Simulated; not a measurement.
# CaSnF6 with two functionals, F → Cl

Consider CaSnF6 (space group R-3, No. 148; a = 6.007 Å, c = 14.775 Å (hexagonal axes); a cell from a computed database, its experimental status unchecked).

(Cell as relaxed with PBE.)

Levels (PAW): PBE (420 eV, scalar-relativistic without spin-orbit coupling); PBEsol (420 eV, spin-orbit coupling left out).

Each level relaxes its own structure.

| base | PBE | PBEsol |
|---|---|---|
| volume per atom | 19.24 Å³ | 18.14 Å³ |
| lattice parameter a | 11.352 bohr | 11.083 bohr |
| band gap | 5.45 eV | 5.66 eV |

Perturbation: full substitution F → Cl; the structure is relaxed again.

| quantity | PBE | PBEsol |
|---|---|---|
| c/a ratio | 2.723 | [?] |
| lattice parameter a | 12.447 bohr | [?] |
| shift of the gap caused by the change | -2.82 eV | [?] |
| band gap | 2.62 eV | [?] |
| smallest direct gap | 2.66 eV | [?] |

### Question
Given the PBE results, estimate those of PBEsol.

### Answer

- c/a ratio, PBEsol: 2.768
- lattice parameter a, PBEsol: 12.060 bohr
- shift of the gap caused by the change, PBEsol: -2.89 eV
- band gap, PBEsol: 2.77 eV
- smallest direct gap, PBEsol: 2.79 eV

PBE's c/a ratio lies 0.0444 below PBEsol's; PBE's lattice parameter a lies 0.387 bohr above PBEsol's (3.2 %); PBE's shift of the gap caused by the change lies 0.07 eV above PBEsol's; PBE's band gap lies 0.15 eV below PBEsol's; PBE's smallest direct gap lies 0.13 eV below PBEsol's. Neither level is exact; PBEsol is the comparison here, not a measurement.

Semilocal Kohn–Sham gaps tend to fall short of experiment. Stability against distortions was not tested. As relaxed here, CaSnCl6 is a hypothetical phase, not in the database extracts checked.
